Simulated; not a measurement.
An unnamed-code run: MoSe2 with a change (x(S) = 0.625, 12 atoms, Pm); r2SCAN+rVV10, PAW, 500 eV (unnamed code; without spin-orbit coupling).

Input:

Unnamed-code input:
```yaml
crystal:
  lattice:
    - [5.57660367, 0, 0]
    - [0, 3.2208219698, 0]
    - [-0.0029718636, 0, 12.7066323298]
  atoms:
    - { symbol: Mo, position: [0.6693302417, 0, 0.2468002631] }
    - { symbol: Mo, position: [0.1636209622, 0.5, 0.2467182261] }
    - { symbol: Mo, position: [0.8334023226, 0.5, 0.7508473789] }
    - { symbol: Mo, position: [0.3335778512, 0, 0.7510562874] }
    - { symbol: S, position: [0.6665967714, 0, 0.6296757585] }
    - { symbol: S, position: [0.1669734292, 0.5, 0.6297079321] }
    - { symbol: S, position: [0.8329798305, 0.5, 0.1266932505] }
    - { symbol: Se, position: [0.3333014088, 0, 0.1139821252] }
    - { symbol: Se, position: [0.8328236653, 0.5, 0.3812088266] }
    - { symbol: Se, position: [0.3335604828, 0, 0.378772299] }
    - { symbol: S, position: [0.6674071717, 0, 0.8723462554] }
    - { symbol: S, position: [0.1664258624, 0.5, 0.8721913973] }
basis: { ecutwfc: 500, ecutrho_ratio: 4, xc_grid: 4, fft_grid_basis: typed }
kpoints: { mp_grid: { grid: [6, 10, 3] } }
hamiltonian:
  xc: r2scan
  dispersion: rvv10
  pseudopotentials: { kind: paw }
scf: { occupations: { method: fermi_dirac, width: 0.05 }, convergence: { dr2_threshold: 0.0000000012 } }
output: { forces: true, stress: true }
checkpoint: { write: state.ck, write_every: 1000 }
```

Output:

```
WARN dft: RAYON_NUM_THREADS=1 ignored (pool sized by the plan → 1); use --threads N
Pseudopotentials: kind: paw
Pseudopotential: Mo, paw, valence charge 14
Pseudopotential: S, paw, valence charge 6
Pseudopotential: Se, paw, valence charge 16
Functional definition: r2SCAN+rVV10
Crystal: 12 atoms, lattice volume = 228.227 Å³
Basis set: ecut = 500 eV, 5777 PW (Γ), exchange–correlation on 180×96×384 points (64 copies of the dense FFT grid, shifted against one another)
Bands: 79, of which v1, the nominal top of the filled ones, is band 67 counted from 1 (66 counted from 0)
Symmetry: 2 space group operations
Space group: Pm (ITA 6), of the structure as read, at distance tolerance 6.1e-5 Å
k-points: 60 of 180 (time reversal used)
rVV10 density: all electrons in the spheres
PAW frozen core: Mo, regenerated for the run's functional
PAW frozen core: S, regenerated for the run's functional
PAW frozen core: Se, regenerated for the run's functional
Initial density: superposition of atomic densities (neutral atoms: chi_scale 0, normalization atom), corrected by the library's trained network
Initial wavefunctions: pseudopotential atomic-orbital guess
Eigensolver: davidson
Functional: x = r2scan, c = r2scan + rvv10(b = 11.95, C = 0.0093); τ floored in thin density (d = 2e-4 eV/Å³)
SCF iter   1: F=—  HF=-40831.869368 eV  |F-HF|=—  |Δ(HF+E_count)|=         —  Δρ=1.21e-2  dr2=6.64e-1  dr2_τ=1.77e-1  ethr=1.77e-3  ⟨swp⟩=6.0  Hψ=16881  notcnv=0
all-band conjugate gradients solve this SCF's bands
preconditioner: auto → Resta (q_TF=auto, 2.497 Å⁻¹)
SCF iter   2: F=—  HF=-40831.967574 eV  |F-HF|=—  |Δ(HF+E_count)|=   9.82e-2  Δρ=5.26e-3  dr2=6.14e-2  dr2_τ=2.47e-2  ethr=4.96e-4  ⟨swp⟩=2.4  Hψ=7645  notcnv=0  defer=150
SCF iter   3: F=—  HF=-40831.971883 eV  |F-HF|=—  |Δ(HF+E_count)|=   4.31e-3  Δρ=3.11e-3  dr2=2.05e-2  dr2_τ=9.14e-4  ethr=4.58e-5  ⟨swp⟩=2.0  Hψ=6689  notcnv=0  defer=150
SCF iter   4: F=—  HF=-40831.976228 eV  |F-HF|=—  |Δ(HF+E_count)|=   4.35e-3  Δρ=1.32e-3  dr2=9.03e-3  dr2_τ=4.32e-4  ethr=1.53e-5  ⟨swp⟩=2.0  Hψ=6319  notcnv=0  defer=150
SCF iter   5: F=—  HF=-40831.975685 eV  |F-HF|=—  |Δ(HF+E_count)|=   5.43e-4  Δρ=4.01e-4  dr2=1.28e-3  dr2_τ=9.53e-5  ethr=6.74e-6  ⟨swp⟩=2.0  Hψ=6084  notcnv=0  defer=150
SCF iter   6: F=—  HF=-40831.975493 eV  |F-HF|=—  |Δ(HF+E_count)|=   1.92e-4  Δρ=3.09e-4  dr2=6.16e-4  dr2_τ=5.02e-5  ethr=9.57e-7  ⟨swp⟩=2.0  Hψ=6080  notcnv=0  defer=150
SCF iter   7: F=—  HF=-40831.975422 eV  |F-HF|=—  |Δ(HF+E_count)|=   7.14e-5  Δρ=1.39e-4  dr2=1.22e-4  dr2_τ=1.10e-5  ethr=4.59e-7  ⟨swp⟩=2.0  Hψ=5889  notcnv=0  defer=145
SCF iter   8: F=—  HF=-40831.975414 eV  |F-HF|=—  |Δ(HF+E_count)|=   8.19e-6  Δρ=5.38e-5  dr2=1.27e-5  dr2_τ=1.11e-6  ethr=9.09e-8  ⟨swp⟩=2.0  Hψ=6068  notcnv=0  defer=144
SCF iter   9: F=—  HF=-40831.975415 eV  |F-HF|=—  |Δ(HF+E_count)|=   1.34e-6  Δρ=2.33e-5  dr2=2.48e-6  dr2_τ=1.96e-7  ethr=9.48e-9  ⟨swp⟩=2.1  Hψ=6424  notcnv=0  defer=136
SCF iter  10: F=—  HF=-40831.975532 eV  |F-HF|=—  |Δ(HF+E_count)|=   1.17e-4  Δρ=2.32e-5  dr2=2.99e-6  dr2_τ=3.02e-7  ethr=1.85e-9  ⟨swp⟩=2.0  Hψ=6422  notcnv=0  defer=135
SCF iter  11: F=—  HF=-40831.975532 eV  |F-HF|=—  |Δ(HF+E_count)|=   2.37e-7  Δρ=7.16e-6  dr2=1.70e-7  dr2_τ=1.84e-8  ethr=1.85e-9  ⟨swp⟩=2.0  Hψ=5801  notcnv=0  defer=135
SCF iter  12: F=—  HF=-40831.975532 eV  |F-HF|=—  |Δ(HF+E_count)|=   2.50e-8  Δρ=3.23e-6  dr2=3.03e-8  dr2_τ=2.49e-9  ethr=1.27e-10  ⟨swp⟩=2.0  Hψ=6272  notcnv=0  defer=135
SCF iter  13: F=—  HF=-40831.975532 eV  |F-HF|=—  |Δ(HF+E_count)|=   8.88e-9  Δρ=1.22e-6  dr2=7.59e-9  dr2_τ=7.32e-10  ethr=2.26e-11  ⟨swp⟩=2.0  Hψ=8256  notcnv=0  defer=135
SCF iter  14: F=—  HF=-40831.975532 eV  |F-HF|=—  |Δ(HF+E_count)|=  2.69e-10  Δρ=6.72e-7  dr2=2.19e-9  dr2_τ=2.35e-10  ethr=5.66e-12  ⟨swp⟩=2.0  Hψ=7501  notcnv=0  defer=135
SCF iter  15: F=-40831.975532 eV  HF=-40831.975532 eV  |F-HF|=5.24e-10  |Δ(HF+E_count)|=  1.46e-10  Δρ=3.59e-7  dr2=6.92e-10  dr2_τ=7.34e-11  ethr=1.00e-12  ⟨swp⟩=4.0  Hψ=14663  notcnv=0
SCF 1 converged in 15 iterations: F = -40831.975532 eV  dr2 = 6.92e-10
SCF converged after 15 iterations
Free energy (F): -40831.975532 eV
Harris-Foulkes:  -40831.975532 eV  (|F-HF|=5.24e-10)
Internal energy: -40831.975517 eV  (E = F + TS)
E sigma→0 (E₀):  -40831.975525 eV
Entropy (-TS):   -0.000015 eV (-0.001 meV/atom)
Fermi energy:    11.465655 eV
--- Per-component energies (eV) ---
  E_band       = -1775.194801
  E_kinetic    = 2653.924966
  E_local      = -16974.909989  (includes V_loc(G=0)·N_el)
  E_nonlocal   = -1075.719806
  E_hartree    = 7656.898835
  E_xc         = -1457.860625
  E_vxc        = -1815.671508  (∫ρ·V_xc dr)
  E_paw        = -21690.540209  (= ΣΔE_a)
  E_vpaw       = 18.229419  (= ΣTr[D̂ρ^β])
  E_aug_tail   = -0.001326  (compensation charges beyond the density's cutoff)
  E_vtau       = 105.157229  (kinetic-family band-sum trace: ∫τ·v_τ [+ j·A + Jᵃ·Aᵃ] dr)
  E_ewald      = -9937.039404
  E_core_change = -6.727959  (= ΣΔE_core)
  E_smearing   = -0.000015  (= −TS)
  E_closure    = -0.000000  (closes the sum)
  Σ components = -40831.975532   (vs F -40831.975532, Δ=0.00e0)
  [band-id]    e_kinetic+e_local+e_nonlocal+2·e_hartree+e_vxc+e_vpaw+e_augmentation_tail+e_vtau = -1775.193345   (vs E_band -1775.194801, Δ=1.46e-3)
--- Forces (eV/Å), atoms counted from 1 ---
  atom   1  Mo     0.00061348     0.00000000    -0.00117868
  atom   2  Mo    -0.00029317     0.00000000     0.00108910
  atom   3  Mo     0.00069631    -0.00000000    -0.00018264
  atom   4  Mo     0.00081728    -0.00000000     0.00007600
  atom   5  S     -0.00043529    -0.00000000    -0.00099915
  atom   6  S     -0.00043104    -0.00000000    -0.00068403
  atom   7  S     -0.00037922     0.00000000     0.00008176
  atom   8  Se    -0.00049816     0.00000000     0.00020367
  atom   9  Se     0.00103251     0.00000000     0.00002547
  atom  10  Se    -0.00050322     0.00000000    -0.00000465
  atom  11  S     -0.00000432    -0.00000000     0.00069459
  atom  12  S     -0.00062405    -0.00000000     0.00086849
  max |Σ_I F_I| component: 1.01e-5 eV/Å
--- Stress (GPa, compression-positive) ---
       -0.001852      -0.000000       0.000577
       -0.000000       0.001324      -0.000000
        0.000577      -0.000000       0.001156
  P = ⅓ Tr σ = 0.0002 GPa (0.002 kbar)
  The stress holds the Pulay correction. Without it, at fixed plane waves, as pw.x and ABINIT print it: P = -0.0334 GPa
  The stress includes an estimate of the error left by incomplete SCF convergence (largest component -0.0002 GPa).
--- Band table ---
  band table: none
```

Each cell is one ordered arrangement of few atoms, which overstates ordering effects compared with a random alloy. No phonon test of stability was made. The cell was made from MoSe2 by this change: x(S) = 0.625, 12 atoms, Pm.
